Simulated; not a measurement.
# MgSe: biaxial strain −1.33 %, plane normal [110], relaxed out of plane

Base system: MgSe in the rock salt structure (space group Fm-3m, No. 225; a = 5.472 Å). Axes: x, y, z lie along the cube axes.

Modification: biaxial strain −1.33 %, plane normal [110], relaxed out of plane (Cartesian); in-plane vectors clamped, the third vector and the atoms free.

Calculations: r2SCAN (plane waves to 500 eV, PAW, no SOC). Settings: 10×10×10 k-points, 0.05 eV Fermi–Dirac smearing.

- Space group = Immm (No. 71) (base Fm-3m (No. 225))
- Energy relative to the base (free energy F) = +3.4 meV/atom
- Pressure (mean of the normal stresses, compression positive) = 1.35 GPa (base 0.00 GPa)
- Band gap = 2.34 eV (base 2.48 eV)
- Gap character = indirect, Γ → X
- Valence-band top at Γ (three highest levels, from the VBM) = 0.00, -0.16, -0.20 eV (base 0.00, 0.00, 0.00 eV)
- Out-of-plane strain = +0.75 %
- Ratio −ε⊥/ε∥ = 0.56
- Mean in-plane stress (compression positive) = +2.0 GPa

Final structure (turned so that z lies along the plane normal):

```yaml
crystal:
  lattice:
    - [3.81794, 0.00000, 0.00000]
    - [0.00000, 5.39938, 0.00000]
    - [1.90897, 2.69969, 1.94916]
  atoms:
    - { symbol: Se, position: [0.00000, 0.00000, 0.00000] }
    - { symbol: Mg, position: [0.00000, 0.50000, 0.00000] }
```

Whether these cells are dynamically stable was not tested. Labels are those of the standard path for the cell's own space group.

The program is an electronic-structure code.
